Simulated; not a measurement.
The reference is GaN in the zinc blende structure (space group F-43m, No. 216; a = 4.5485 Å). Axes: x, y, z lie along the cube axes.

Computed with plane-wave PAW DFT at the PBE level (unnamed code 420 eV), no spin-orbit coupling.

Strains are applied to the cell and any free atomic positions relax; under biaxial strain the out-of-plane vector relaxes too.

One change was made to it. Results:

```tsv
quantity	base	after
shortest interatomic distance	1.970 Å	1.982 Å
band gap	1.54 eV	1.30 eV
```

Q: Which change produced these results?
(A) biaxial strain −1.00 %, plane normal [001], relaxed out of plane
(B) biaxial strain +2.00 %, plane normal [001], relaxed out of plane
(C) biaxial strain +2.50 %, plane normal [001], relaxed out of plane
(D) biaxial strain +3.00 %, plane normal [001], relaxed out of plane
(E) biaxial strain +0.50 %, plane normal [001], relaxed out of plane

A: B, biaxial strain +2.00 %, plane normal [001], relaxed out of plane. For comparison, the band gap in the other runs: biaxial strain +0.50 %, plane normal [001], relaxed out of plane gives 1.48 eV; biaxial strain −1.00 %, plane normal [001], relaxed out of plane gives 1.57 eV; biaxial strain +2.50 %, plane normal [001], relaxed out of plane gives 1.25 eV; biaxial strain +3.00 %, plane normal [001], relaxed out of plane gives 1.19 eV.

Semilocal Kohn–Sham gaps tend to fall short of experiment. Stability against distortions was not tested. This is not the structure that GaN has at room temperature and ambient pressure.
